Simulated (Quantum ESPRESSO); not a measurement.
Several settings converged on WSi2 (I4mm, 3 atoms in the cell)

```xyz
3
Lattice="-1.6002 1.6002 3.9033 1.6002 -1.6002 3.9033 1.6002 1.6002 -3.9033" Properties=species:S:1:pos:R:3 pbc="T T T"
Si     0.0000     0.0000     5.2413
Si     0.0000     0.0000     2.6152
W      0.0000     0.0000     0.0000
```

Base method: PBE, GBRV 1.5 ultrasoft (PBE) pseudopotentials (plane waves; Quantum ESPRESSO).

Base settings: ecutwfc = 40 Ry; ecutrho = 320 Ry; occupations = smearing; smearing = gauss; degauss = 0.0073499 Ry; potentials = {Si: si_pbe_v1.uspp.F.UPF, W: w_pbe_v1.2.uspp.F.UPF}; K_POINTS = automatic 5 5 5 0 0 0; conv_thr = 1e-11 Ry.

The count of work is k-points × plane waves × bands × iterations; it is no time. Core times come from one kind of shared machine, to one figure; runs under 30 s give none.

**The cutoff for other potential files**

Level: DFT, PBE, plane waves, SSSP 1.1.2 precision (PBE) pseudopotentials.

In this ladder: pseudopotentials = {Si: Si.pbe-n-rrkjus_psl.1.0.0.UPF, W: W_pbe_v1.2.uspp.F.UPF}. Moved along: ecutrho.

The second cell is the first with its lattice scaled by 0.98.

The mesh stays at the base's, so the ladder's end is converged at best in this setting alone.

Only quantities that move along the ladder and can be compared are tabulated.

```csv
ecutwfc,free energy less the last step's (meV/atom),energy of the compressed cell less the first (meV/atom),pressure (GPa),count of work / last,core time / last (rough)
29 Ry,72.76,68.90,5.81,0.11,–
36 Ry,49.33,68.58,4.37,0.15,–
46 Ry,9.97,68.31,5.18,0.21,0.1
55 Ry,3.78,68.27,5.82,0.28,0.3
65 Ry,3.24,68.26,5.78,0.35,0.2
98 Ry,0.38,68.28,5.85,0.66,0.5
130 Ry,0.00,68.28,5.85,1.0,1
```

Coarsest ecutwfc that holds the free energy within 5 meV/atom of the last step, with all finer ones: 55 Ry, at 0.28 of the last step's count of work and about 0.3 of the last step's time; the step before is off by 10.0 meV/atom.

Coarsest ecutwfc that holds the pressure within 0.1 GPa of the last step, with all finer ones: 55 Ry, at 0.28 of the last step's count of work and about 0.3 of the last step's time; the step before is off by 0.68 GPa.

Coarsest ecutwfc that holds the energy of the compressed cell less the first within 0.5 meV/atom of the last step, with all finer ones: 36 Ry, at 0.15 of the last step's count of work; the step before is off by 0.62 meV/atom.

The energy difference between the two cells stays within 1 meV/atom of the last step's from 29 Ry on, the total only from 98 Ry on: much of the error is common to both cells and cancels.

**The density cutoff**

The second cell is the first with its lattice scaled by 0.98.

The mesh stays at the base's, so the ladder's end is converged at best in this setting alone.

Only quantities that move along the ladder and can be compared are tabulated.

| ecutrho | free energy less the last step's (meV/atom) | energy of the compressed cell less the first (meV/atom) | pressure (GPa) |
|---|---|---|---|
| 80 Ry | -3.18 | 67.79 | 4.50 |
| 120 Ry | -0.16 | 67.10 | 4.23 |
| 160 Ry | -0.01 | 67.08 | 4.23 |
| 200 Ry | -0.02 | 67.09 | 4.22 |
| 240 Ry | -0.06 | 67.08 | 4.22 |
| 320 Ry | -0.09 | 67.07 | 4.23 |
| 400 Ry | -0.01 | 67.07 | 4.22 |
| 640 Ry | 0.00 | 67.07 | 4.22 |

Coarsest ecutrho that holds the free energy within 2 meV/atom of the last step, with all finer ones: 120 Ry; the step before is off by 3.2 meV/atom.

Coarsest ecutrho that holds the energy of the compressed cell less the first within 0.2 meV/atom of the last step, with all finer ones: 120 Ry; the step before is off by 0.72 meV/atom.

Coarsest ecutrho that holds the pressure within 0.05 GPa of the last step, with all finer ones: 120 Ry; the step before is off by 0.28 GPa.

The energy difference between the two cells stays within 1 meV/atom of the last step's from 80 Ry on, the total only from 120 Ry on: much of the error is common to both cells and cancels.

On the base run: the starting cell has typed, rounded lattice constants, without a prior relaxation at this level. Its lattice was rescaled by up to half a per cent. One atom was moved a little off its site on purpose. Spin polarisation is off. In the base run, with a pressure of about 4 GPa the cell is away from its equilibrium volume at this level. Without a gap this mesh is coarse (it stands for a supercell whose shortest vector is 16 Å).
